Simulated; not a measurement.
Start from LiTaO$_{3}$ (space group R3c, No. 161).

```yaml
crystal:
  lattice:
    - [2.56833, 1.48282, 4.60031]
    - [-2.56833, 1.48282, 4.60031]
    - [0.00000, -2.96565, 4.60031]
  atoms:
    - { symbol: Li, position: [0.70482, 0.70482, 0.70482] }
    - { symbol: Li, position: [0.20482, 0.20482, 0.20482] }
    - { symbol: Ta, position: [0.98786, 0.98786, 0.98786] }
    - { symbol: Ta, position: [0.48786, 0.48786, 0.48786] }
    - { symbol: O, position: [0.62250, 0.87186, 0.26267] }
    - { symbol: O, position: [0.87186, 0.26267, 0.62250] }
    - { symbol: O, position: [0.26267, 0.62250, 0.87186] }
    - { symbol: O, position: [0.76267, 0.37186, 0.12250] }
    - { symbol: O, position: [0.37186, 0.12250, 0.76267] }
    - { symbol: O, position: [0.12250, 0.76267, 0.37186] }
```

Cartesian axes are those of the cell as printed.

Method: r2SCAN (PAW; 500 eV plane waves; no spin-orbit coupling).

Now apply this change: uniaxial strain ε_xx = −2.96 %, all other strain components held at zero, atoms relaxed at fixed cell.

**Question.** Predict the stress tensor and what it implies for the stiffness.

**Answer.** Stress of the strained cell less that of the base (GPa, compression positive):
```
   7.58    0.00    0.00
   0.00    1.94   -0.18
   0.00   -0.18    2.84
```

Then −Δσ_ii/ε with ε = -0.0296 gives secant stiffness values (nonlinear terms included at this strain): C11 ≈ 256 GPa, C12 ≈ 66 GPa and C13 ≈ 96 GPa.

As a check, the harmonic strain energy −½ V₀ Δσ:ε is 7.4 meV/atom; the computed energy rise is 7.2 meV/atom.

Whether these cells are dynamically stable was not tested.
